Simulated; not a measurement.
Formation energies of neutral defects against the elements (graphite for carbon, diatomic gases, S8), in NbAs (I4_1md) (eV), each at one geometry relaxed with PBE and evaluated with PBE, r2SCAN. Details: 72-site cell; 4×4×3 shifted k-points; finite-size errors of tenths of an eV; the relaxation kept the symmetry of the starting site; flagged in the runs: for some of the defects a host that isn't quite at rest in this cell. The rows are drawn at random from this host's settled ones; left out are rows whose spin state changes with the functional.

```tsv
defect	PBE	r2SCAN
As vacancy	4.10	4.45
As on the Nb site	3.66	4.04
Nb on the As site	4.02	4.22
O on the As site	0.08	0.08
Nb vacancy	3.43	3.75
```

PBE less r2SCAN: over the 5 rows with both numbers, mean -0.25 eV, median -0.33 eV, mean size 0.25 eV, from -0.39 to 0.00 eV.
